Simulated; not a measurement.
A geometry from early in the relaxation of the (111) surface of alpha cristobalite (a metastable polymorph) in its 1x1 cell (cut with top plane O, bottom plane O), outermost plane spacing 0.29 Å in the ideal cut (one of several cuts of this face).

Host crystal: alpha cristobalite, with a band gap (PBE, scalar-relativistic without spin-orbit coupling).

```
CELL_PARAMETERS angstrom
      7.18852     0.00000     0.00000
      3.59426     7.95686     0.00000
      0.00000     0.00000    29.50000
ATOMIC_POSITIONS crystal
  O  0.82272 0.20704 0.27287
  Si 0.30555 0.80101 0.28260
  O  0.22874 0.39499 0.29233
  O  0.10898 0.92958 0.31076
  O  0.48642 0.69239 0.31758
  Si 0.94002 0.11996 0.31933
  O  0.88145 0.57187 0.33404
  Si 0.09242 0.40304 0.33695
  O  0.05028 0.23421 0.33986
  Si 0.65694 0.68612 0.35457
  O  0.77577 0.11369 0.35632
  O  0.63552 0.87649 0.36314
  O  0.22069 0.41109 0.38157
  Si 0.70353 0.00506 0.39130
  O  0.62672 0.59904 0.40103
  O  0.50695 0.13363 0.41946
  O  0.88440 0.89644 0.42628
  Si 0.33800 0.32401 0.42803
  O  0.27942 0.77592 0.44274
  Si 0.49040 0.60709 0.44565
  O  0.44826 0.43825 0.44856
  Si 0.05492 0.89017 0.46327
  O  0.17375 0.31774 0.46502
  O  0.03349 0.08054 0.47184
  O  0.61867 0.61514 0.49027
  Si 0.10150 0.20911 0.50000
  O  0.02469 0.80309 0.50973
  O  0.90493 0.33768 0.52816
  O  0.28238 0.10049 0.53498
  Si 0.73597 0.52805 0.53673
  O  0.67740 0.97997 0.55144
  Si 0.88837 0.81114 0.55435
  O  0.84623 0.64230 0.55726
  Si 0.45289 0.09422 0.57197
  O  0.57173 0.52178 0.57372
  O  0.43147 0.28459 0.58054
  O  0.01664 0.81918 0.59897
  Si 0.49948 0.41316 0.60870
  O  0.42267 0.00714 0.61843
  O  0.30290 0.54173 0.63686
  O  0.68035 0.30453 0.64368
  Si 0.13395 0.73210 0.64543
  O  0.07537 0.18402 0.66014
  Si 0.28635 0.01518 0.66305
  O  0.24421 0.84635 0.66596
  Si 0.85087 0.29827 0.68067
  O  0.96970 0.72584 0.68242
  O  0.82944 0.48864 0.68924
  O  0.41462 0.02323 0.70767
  Si 0.89746 0.61721 0.71740
  O  0.82064 0.21118 0.72713
```

Set-up: 51 atoms, O34Si17, 13.4 Å thick at the start; mesh 4x4x1; 0.025 eV smearing; dipole correction on; one frame; start symmetry kept, larger cells not searched; no spin, no spin-orbit, no U.

Which of the free atoms feel forces over three tenths of the largest with PBE, and what are they?



```
atom  Fx (eV/Å)     Fy     Fz
----  ---------  -----  -----
Si6       -1.11   1.70  -1.02
Si46      -1.11  -1.70   1.02
Si8        0.80   0.19  -0.99
Si44       0.79  -0.19   0.99
O4         0.63  -1.02   0.13
O48        0.63   1.02  -0.13
Si10       0.91  -0.34   0.48
Si42       0.91   0.34  -0.48
O5        -0.48   0.31  -0.41
O47       -0.48  -0.31   0.41
O7        -0.49   0.39   0.28
O45       -0.49  -0.39  -0.28
```
